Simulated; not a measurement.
# Response to strain in WSi2

The parent structure is WSi2 (space group I4/mmm, No. 139; relaxed with 0.1 eV smearing).

```
WSi2
1.0
   -1.61445     1.61445     3.93487
    1.61445    -1.61445     3.93487
    1.61445     1.61445    -3.93487
Si W
2 1
Direct
  0.66548   0.66548   0.00000
  0.33452   0.33452   0.00000
  0.00000   0.00000   0.00000
```

Cartesian axes are those of the cell as printed.

Strains are applied to the cell and any free atomic positions relax.

The values are results of PBE, no SOC, not measurements.

Notes on the quantities. energy relative to the base: free energy F; pressure: mean of the normal stresses, compression positive.

```
variant                      energy relative to the base  pressure
---------------------------  ---------------------------  --------
base                                          0 meV/atom   0.0 GPa
tensor shear ε_xz = +0.86 %                +2.5 meV/atom   0.1 GPa
tensor shear ε_xz = +0.57 %                          ___   0.0 GPa
tensor shear ε_xz = +1.14 %                +4.4 meV/atom   0.1 GPa
tensor shear ε_xz = +0.29 %                +0.3 meV/atom   0.0 GPa
tensor shear ε_xz = +1.43 %                          ___       ___
```

Question: Some entries are withheld; estimate them.

Answer: 
- tensor shear ε_xz = +0.57 %, energy relative to the base: +1.1 meV/atom
- tensor shear ε_xz = +1.43 %, energy relative to the base: +6.9 meV/atom
- tensor shear ε_xz = +1.43 %, pressure: 0.2 GPa

Stability against distortions was not tested. All final runs are without spin polarisation.
